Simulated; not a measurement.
**How far PBE and PBEsol part for CsPbCl3, strain tensor (xx, yy, zz, yz, xz, xy) = (+0.64, +1.56, −0.84, +1.48, −0.57, −0.10) %**

The reference is CsPbCl3 in the cubic perovskite structure (space group Pm-3m, No. 221; a = 5.736 Å). Axes: x, y, z lie along the cube axes.

(Cell as relaxed with PBE.)

Levels (PAW, earlier PAW set): PBE (420 eV, spin-orbit coupling left out); PBEsol (420 eV, no SOC).

Each level relaxes its own structure.

```
base                      PBE    PBEsol
-------------------  --------  --------
volume per atom      37.74 Å³  35.48 Å³
lattice parameter a   5.736 Å   5.619 Å
band gap              2.22 eV   1.84 eV
```

Perturbation: strain tensor (xx, yy, zz, yz, xz, xy) = (+0.64, +1.56, −0.84, +1.48, −0.57, −0.10) %; the atoms relax in the strained cell.

```csv
quantity,PBE,PBEsol
"order of conduction-band points (lowest minima along the sampled lines, energy above the VBM, named in the base's zone)",R along [111] 2.17 eV; M along [011] 2.67 eV; M along [101] 2.71 eV; M along [110] 2.72 eV; Γ 3.73 eV,R along [111] 1.80 eV; M along [011] 2.38 eV; M along [101] 2.42 eV; M along [110] 2.43 eV; Γ 3.32 eV
electron mass,"0.94 mₑ along x, 0.14 mₑ along y, 0.60 mₑ along z (at R)","0.83 mₑ along x, 0.12 mₑ along y, 0.54 mₑ along z (at R)"
"pressure (mean of the normal stresses, compression positive)",-0.26 GPa,-0.30 GPa
```

Both order these points alike. The M points are minima only along the sampled lines, not valleys of their own: from M the band falls on towards R. Neither level is exact; PBEsol is the comparison here, not a measurement.

Spin-orbit coupling, missing from these runs, splits the Pb 6p conduction-band edge at R: it would lower the gap strongly and make the electron masses far less anisotropic than shown. Masses are principal values of the band curvature over ±0.01 Å⁻¹ around the edge, each named by the cube axis nearest to its direction. Stability against distortions was not tested. Many cubic perovskites are stable only at high temperature; tilts and polar distortions were not tested. This is not the structure that CsPbCl3 has at room temperature and ambient pressure.
